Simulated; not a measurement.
A structure of La 12R (hcch) (a stacking that need not occur in nature) off equilibrium:

```yaml
crystal:
  lattice:
    - [3.74059, 0.00000, 0.00000]
    - [-1.87030, 3.23945, 0.00000]
    - [0.00000, 0.00000, 36.65020]
  atoms:
    - { symbol: La, position: [0.00000, 0.00000, 0.00000] }
    - { symbol: La, position: [0.66667, 0.33333, 0.08333] }
    - { symbol: La, position: [0.33333, 0.66667, 0.16667] }
    - { symbol: La, position: [0.00000, 0.00000, 0.25000] }
    - { symbol: La, position: [0.33333, 0.66667, 0.33333] }
    - { symbol: La, position: [0.00000, 0.00000, 0.41667] }
    - { symbol: La, position: [0.66667, 0.33333, 0.50000] }
    - { symbol: La, position: [0.33333, 0.66667, 0.58333] }
    - { symbol: La, position: [0.66667, 0.33333, 0.66667] }
    - { symbol: La, position: [0.33333, 0.66667, 0.75000] }
    - { symbol: La, position: [0.00000, 0.00000, 0.83333] }
    - { symbol: La, position: [0.66667, 0.33333, 0.91667] }
```

Method: PBE (plane waves to 420 eV, PAW). Spin–orbit coupling is left out. Its k-point mesh 27×27×4, Fermi–Dirac width 0.1 eV.

Q: What forces act on the atoms (eV/Å, in the order given), and what is the pressure?

A: 
| atom | Fx | Fy | Fz |
|---|---|---|---|
| La1 | 0.000 | 0.000 | 0.019 |
| La2 | 0.000 | 0.000 | 0.069 |
| La3 | 0.000 | 0.000 | -0.069 |
| La4 | 0.000 | 0.000 | -0.019 |
| La5 | 0.000 | 0.000 | 0.019 |
| La6 | 0.000 | 0.000 | 0.069 |
| La7 | 0.000 | 0.000 | -0.069 |
| La8 | 0.000 | 0.000 | -0.019 |
| La9 | 0.000 | 0.000 | 0.019 |
| La10 | 0.000 | 0.000 | 0.069 |
| La11 | 0.000 | 0.000 | -0.069 |
| La12 | 0.000 | 0.000 | -0.019 |

Pressure: 0.26 GPa.
